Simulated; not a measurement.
## Unnamed-code run on LiMg (Amm2, 6 atoms in the cell): self-consistent single point

Method: PBEsol, default PAW files made with PBE (plane waves; the unnamed code).

Input:

Unnamed-code input:
```yaml
crystal:
  lattice:
    - [5.01774000, 0.00000000, 0.00000000]
    - [0.00000000, 4.63929500, 2.69328500]
    - [0.00000000, -4.63929500, 2.69328500]
  atoms:
    - { symbol: Li, position: [0.00000000, 0.33371000, 0.33371000] }
    - { symbol: Li, position: [0.50000000, 0.33416000, 0.66750000] }
    - { symbol: Li, position: [0.50000000, 0.66750000, 0.33416000] }
    - { symbol: Mg, position: [0.00000000, 0.99819000, 0.66093000] }
    - { symbol: Mg, position: [0.00000000, 0.66093000, 0.99819000] }
    - { symbol: Mg, position: [0.50000000, 0.00550000, 0.00550000] }
kpoints:
  mp_grid: { grid: [5, 5, 5], shift: [0.5, 0.5, 0.5] }
hamiltonian:
  xc: pbesol
  pseudopotentials: { kind: paw }
scf:
  occupations: { method: gaussian, width: 0.136 }
output:
  forces: true
  eigenvalues: true
  stress: true
```

Output, abridged:

```
WARN basis.ecutwfc = 420 eV, the default
WARN dft: RAYON_NUM_THREADS=1 ignored (pool sized by the plan → 1); use --threads N
Pseudopotentials: kind: paw
Pseudopotential: Li, paw, valence charge 3
Pseudopotential: Mg, paw, valence charge 10
Crystal: 6 atoms, lattice volume = 125.393 Å³
Basis set: ecut = 420 eV, 2435 PW (Γ), exchange–correlation on 72×72×72 points (8 copies of the dense FFT grid, shifted against one another)
Bands: 26, of which v1, the nominal top of the filled ones, is band 20 counted from 1 (19 counted from 0)
Symmetry: 4 space group operations
Space group: Amm2 (ITA 38), of the structure as read, at distance tolerance 5.0e-5 Å
k-points: 27 of 125 (time reversal used)
PAW frozen core: Mg, regenerated for the run's functional, and the local potential with it
Initial density: superposition of atomic densities (neutral atoms: chi_scale 0, normalization atom), corrected by the library's trained network
Initial wavefunctions: pseudopotential atomic-orbital guess
Eigensolver: davidson
Functional: x = pbesol(κ = 0.804, μ = 0.12345679012345678), c = pbesol(β = 0.046)
SCF iter   1: F=—  HF=-6345.378596 eV  |F-HF|=—  |Δ(HF+E_count)|=         —  Δρ=2.11e-3  dr2=6.56e-3  ethr=1.77e-3  ⟨swp⟩=7.1  Hψ=3424  notcnv=0
all-band conjugate gradients solve this SCF's bands
preconditioner: auto → Kerker (q_TF=auto, 2.246 Å⁻¹)
SCF iter   2: F=—  HF=-6345.374682 eV  |F-HF|=—  |Δ(HF+E_count)|=   3.91e-3  Δρ=1.10e-3  dr2=2.81e-3  ethr=1.68e-5  ⟨swp⟩=2.4  Hψ=1296  notcnv=0
SCF iter   3: F=—  HF=-6345.373634 eV  |F-HF|=—  |Δ(HF+E_count)|=   1.05e-3  Δρ=3.24e-4  dr2=3.47e-4  ethr=7.21e-6  ⟨swp⟩=2.3  Hψ=1088  notcnv=0
SCF iter   4: F=—  HF=-6345.373548 eV  |F-HF|=—  |Δ(HF+E_count)|=   8.57e-5  Δρ=3.99e-5  dr2=3.57e-6  ethr=8.90e-7  ⟨swp⟩=2.0  Hψ=773  notcnv=0
SCF iter   5: F=—  HF=-6345.373535 eV  |F-HF|=—  |Δ(HF+E_count)|=   1.33e-5  Δρ=1.20e-5  dr2=3.56e-7  ethr=9.15e-9  ⟨swp⟩=2.0  Hψ=807  notcnv=0
SCF iter   6: F=-6345.373535 eV  HF=-6345.373535 eV  |F-HF|=1.46e-9  |Δ(HF+E_count)|=   3.88e-8  Δρ=2.05e-6  dr2=5.23e-9  ethr=2.56e-10  ⟨swp⟩=8.3  Hψ=3123  notcnv=0
SCF 1 converged in 6 iterations: F = -6345.373535 eV  dr2 = 5.23e-9
SCF converged after 6 iterations
Free energy (F): -6345.373535 eV
Harris-Foulkes:  -6345.373535 eV  (|F-HF|=1.46e-9)
Internal energy: -6345.352613 eV  (E = F + TS)
E sigma→0 (E₀):  -6345.363074 eV
Entropy (-TS):   -0.020922 eV (-3.487 meV/atom)
Fermi energy:    3.538340 eV
--- Per-component energies (eV) ---
  E_band       = -1373.448901
  E_kinetic    = 288.340376
  E_local      = -5679.192490  (includes V_loc(G=0)·N_el)
  E_nonlocal   = 189.866506
  E_hartree    = 2045.679317
  E_xc         = -114.226043
  E_vxc        = -148.063052  (∫ρ·V_xc dr)
  E_paw        = -902.694776  (= ΣΔE_a)
  E_vpaw       = -115.760910  (= ΣTr[D̂ρ^β])
  E_aug_tail   = 0.000026  (compensation charges beyond the density's cutoff)
  E_ewald      = -2173.302116
  E_core_change = 0.176587  (= ΣΔE_core)
  E_smearing   = -0.020922  (= −TS)
  E_closure    = -0.000000  (closes the sum)
  Σ components = -6345.373535   (vs F -6345.373535, Δ=0.00e0)
--- Forces (eV/Å), atoms counted from 1 ---
  atom   1  Li     0.00000000     0.00000000    -0.03012476
  atom   2  Li    -0.00000000    -0.01271454     0.02432742
  atom   3  Li    -0.00000000     0.01271454     0.02432742
  atom   4  Mg     0.00000000     0.02162695    -0.02136395
  atom   5  Mg     0.00000000    -0.02162695    -0.02136395
  atom   6  Mg     0.00000000     0.00000000     0.02419394
  max |Σ_I F_I| component: 3.89e-6 eV/Å
--- Stress (GPa, compression-positive) ---
        0.634228       0.000000       0.000000
        0.000000      -0.999194       0.000000
        0.000000       0.000000      -0.070383
  P = ⅓ Tr σ = -0.1451 GPa (-1.451 kbar)
  The stress holds the Pulay correction. Without it, at fixed plane waves, as pw.x and ABINIT print it: P = -0.1480 GPa
--- Band table (eV; the first three rows and the last of 27) ---
  k-point 0: bands = ["-72.0058", "-71.9614", "-71.9595", "-42.1876", "-42.1788", "-42.1776", "-38.9530", "-38.9481", "-38.9443", "-38.9109", "-38.9081", "-38.9011", "-38.9005", "-38.8956", "-38.8931", "-1.8692", "2.3094", "2.4797", "2.7261", [...]
  k-point 1: bands = ["-72.0058", "-71.9610", "-71.9600", "-42.1866", "-42.1793", "-42.1782", "-38.9530", "-38.9481", "-38.9443", "-38.9114", "-38.9061", "-38.9012", "-38.9005", "-38.8962", "-38.8941", "-1.3370", "0.8263", "2.0119", "2.9888", [...]
  k-point 2: bands = ["-72.0058", "-71.9608", "-71.9602", "-42.1861", "-42.1802", "-42.1778", "-38.9530", "-38.9481", "-38.9442", "-38.9114", "-38.9053", "-38.9016", "-38.9001", "-38.8979", "-38.8932", "-0.9923", "0.2137", "1.9197", "3.3952", [...]
  k-point 26: bands = ["-72.0058", "-71.9610", "-71.9600", "-42.1826", "-42.1815", "-42.1799", "-38.9532", "-38.9488", "-38.9439", "-38.9097", "-38.9052", "-38.9015", "-38.9010", "-38.9005", "-38.8911", "0.2331", "0.6953", "0.8488", "1.6444", [...]
```

The run converged in 6 iterations.

The starting cell comes from a database of computed structures (which also holds hypothetical and non-ambient phases and stackings), without a prior relaxation at this level. The unnamed code's pressure includes its estimate of the finite-basis (Pulay) stress.
